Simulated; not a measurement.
A periodic model of amorphous Si64:

```xyz
64
Lattice="10.8404 0.0000 0.0000 0.0000 10.8404 0.0000 0.0000 0.0000 10.8404" Properties=species:S:1:pos:R:3 pbc="T T T"
Si     5.9312    10.5613     5.6426
Si     9.3287     0.6471     3.3405
Si     6.9787     5.4076     1.9615
Si     8.3305    10.6875     5.2904
Si     8.6642     4.3464     8.6706
Si     0.4489     1.8145     3.9340
Si     8.8667     0.9760    10.3144
Si     4.1400     2.6088     1.1517
Si     6.1474     9.7303     0.1245
Si     4.0921     1.6142     8.3859
Si     3.7792     9.6549    10.8035
Si    10.2517     5.0289     5.2380
Si     6.0569     1.5038     7.1251
Si     3.3764     7.0053     2.2920
Si     7.7920     2.0782     2.3588
Si     1.2384     9.1034     4.4041
Si     6.8618     7.1308     3.6501
Si     2.2593     3.6070     0.3307
Si     2.1546     0.2797     3.5025
Si     1.0083     6.6723     9.9516
Si     2.9784     5.3986     9.8447
Si     1.6990     4.8609     2.2086
Si     1.3001     9.1736    10.7969
Si     9.8014     9.6784    10.7479
Si     6.7767     1.1346     0.4415
Si     3.6502    10.1340     8.3468
Si     3.3999     5.0140     3.7926
Si     3.7606     7.4960     8.3814
Si     6.5788     6.4703    10.7522
Si     7.0857     9.2644     8.7577
Si    10.5336     7.8543     3.0269
Si     4.3438     7.2408    10.7689
Si     9.2749     9.5697     2.1288
Si     0.9284     1.3315     6.2304
Si     1.6989     8.7254     8.5195
Si     5.4309     8.8130     7.1623
Si     2.9124     4.8442     7.5053
Si     9.8126     6.4075     8.8067
Si     5.6288     0.1031     3.3696
Si     2.6345    10.5292     5.8405
Si     9.0505     6.9406     4.5461
Si    10.6598     3.9893     3.2097
Si     9.7291     3.1532    10.3724
Si     0.9841     2.0884     9.9857
Si     5.2356     5.0601     6.9455
Si     5.1720     4.0533     2.6276
Si     5.4337     2.6378    10.0552
Si     1.1594     7.1370     1.4057
Si     1.4053     6.0997     6.1287
Si     9.4758     1.2551     6.7297
Si     8.9132     4.0038     1.6408
Si     6.9576     9.1975     2.3662
Si     8.9050     3.5361     6.4967
Si     8.4188     7.8406     9.9599
Si     3.0016     7.2397     4.7109
Si     6.1461     2.4208     3.9112
Si     2.0080     2.6630     7.8902
Si     3.8079     0.3443     1.8644
Si     6.6194     3.4133     5.9361
Si     5.2564     7.0275     5.5734
Si     0.0675     7.7262     7.2082
Si     7.9134     0.5658     8.2919
Si     9.9013     8.9474     5.5137
Si     6.3447     4.7223     9.1323
```

The numbers are results of PBE, scalar-relativistic without spin-orbit coupling (plane waves to 420 eV, PAW), not measurements.

A CHGNet melt-quench gave the starting glass, which DFT then relaxed. The hot cell started wider than the set density and was brought back towards it in steps. It is the lowest in DFT energy of 2 quenches. It is a model cell: composition and starting density were chosen by hand, and all elements were melted together. No dispersion term was used. A short ab initio anneal came between quench and relaxation. Its density started from a set value of 2.34 and ended at 2.34 g/cm³. The quench (nominally 120 K/ps over its main leg) was far faster than any real one, so the model tends to hold more defects than a real film. Values belong to this one cell and scatter from quench to quench. The volume was held where the preparation left it, at a PBE pressure of 1.9 GPa. Stress components on the final sampling reach 3.0 GPa. On a 2×2×2 Γ-centred mesh force components of up to 0.20 eV/Å stay, since the relaxation ran on one k-point at (1/4, 1/4, 1/4).

Neighbours within Si-Si 2.72 Å count as bonded.

Problem. Give the coordination numbers, mean bond lengths and angles.

Solution. 
```
Property                                                 Value
-----------------------  -------------------------------------
Mean coordination of Si  4.16 (2 with 3, 50 with 4, 12 with 5)
Mean Si-Si bond          2.388 Å (spread 0.076 Å, 133 counted)
Bond angle at Si                     mean 106.6°, spread 19.1°
```

Problem. Which atoms depart from the most common coordination of their element?

Solution. Si11 has 5 (Si9 2.37 Å, Si58 2.44 Å, Si32 2.48 Å, Si26 2.51 Å, Si23 2.53 Å); Si16 has 5 (Si19 2.39 Å, Si31 2.42 Å, Si63 2.45 Å, Si40 2.46 Å, Si55 2.58 Å); Si20 has 5 (Si48 2.35 Å, Si21 2.35 Å, Si38 2.35 Å, Si35 2.60 Å, Si23 2.66 Å); Si21 has 5 (Si18 2.34 Å, Si20 2.35 Å, Si37 2.41 Å, Si32 2.47 Å, Si28 2.67 Å); Si23 has 5 (Si35 2.36 Å, Si24 2.39 Å, Si48 2.50 Å, Si11 2.53 Å, Si20 2.66 Å); Si26 has 5 (Si10 2.36 Å, Si35 2.41 Å, Si11 2.51 Å, Si36 2.51 Å, Si28 2.64 Å; Si40 at 2.73 Å just beyond); Si28 has 5 (Si35 2.40 Å, Si36 2.45 Å, Si32 2.47 Å, Si26 2.64 Å, Si21 2.67 Å); Si32 has 5 (Si29 2.36 Å, Si28 2.47 Å, Si21 2.47 Å, Si11 2.48 Å, Si14 2.56 Å); Si35 has 5 (Si61 2.32 Å, Si23 2.36 Å, Si28 2.40 Å, Si26 2.41 Å, Si20 2.60 Å); Si36 has 5 (Si30 2.34 Å, Si1 2.37 Å, Si60 2.40 Å, Si28 2.45 Å, Si26 2.51 Å); Si40 has 3 (Si34 2.40 Å, Si16 2.46 Å, Si19 2.46 Å; Si26 at 2.73 Å just beyond); Si44 has 3 (Si18 2.31 Å, Si43 2.38 Å, Si57 2.40 Å); Si48 has 5 (Si31 2.30 Å, Si20 2.35 Å, Si14 2.39 Å, Si22 2.47 Å, Si23 2.50 Å); Si55 has 5 (Si49 2.42 Å, Si60 2.42 Å, Si27 2.44 Å, Si14 2.46 Å, Si16 2.58 Å).

Problem. What Bader charges do the atoms carry, from a run on one k-point at (1/4, 1/4, 1/4)?

Solution. Means (range): Si -0.00 e (-0.17 to +0.12).
| atom | charge (e) |
|---|---|
| Si1 | -0.04 |
| Si2 | +0.03 |
| Si3 | +0.05 |
| Si4 | -0.03 |
| Si5 | +0.02 |
| Si6 | -0.02 |
| Si7 | -0.02 |
| Si8 | -0.04 |
| Si9 | -0.00 |
| Si10 | -0.04 |
| Si11 | +0.07 |
| Si12 | +0.07 |
| Si13 | -0.02 |
| Si14 | -0.01 |
| Si15 | -0.02 |
| Si16 | -0.10 |
| Si17 | +0.03 |
| Si18 | +0.03 |
| Si19 | -0.06 |
| Si20 | -0.09 |
| Si21 | -0.05 |
| Si22 | -0.05 |
| Si23 | +0.06 |
| Si24 | +0.05 |
| Si25 | -0.08 |
| Si26 | +0.09 |
| Si27 | -0.12 |
| Si28 | -0.01 |
| Si29 | +0.06 |
| Si30 | -0.05 |
| Si31 | -0.01 |
| Si32 | -0.01 |
| Si33 | +0.02 |
| Si34 | +0.01 |
| Si35 | -0.17 |
| Si36 | -0.03 |
| Si37 | +0.04 |
| Si38 | -0.01 |
| Si39 | +0.09 |
| Si40 | -0.00 |
| Si41 | -0.04 |
| Si42 | +0.05 |
| Si43 | +0.04 |
| Si44 | +0.12 |
| Si45 | +0.04 |
| Si46 | +0.05 |
| Si47 | -0.01 |
| Si48 | -0.17 |
| Si49 | +0.04 |
| Si50 | -0.02 |
| Si51 | -0.03 |
| Si52 | -0.01 |
| Si53 | +0.03 |
| Si54 | +0.05 |
| Si55 | +0.03 |
| Si56 | -0.05 |
| Si57 | +0.04 |
| Si58 | +0.07 |
| Si59 | +0.03 |
| Si60 | +0.09 |
| Si61 | +0.08 |
| Si62 | -0.03 |
| Si63 | -0.03 |
| Si64 | -0.02 |
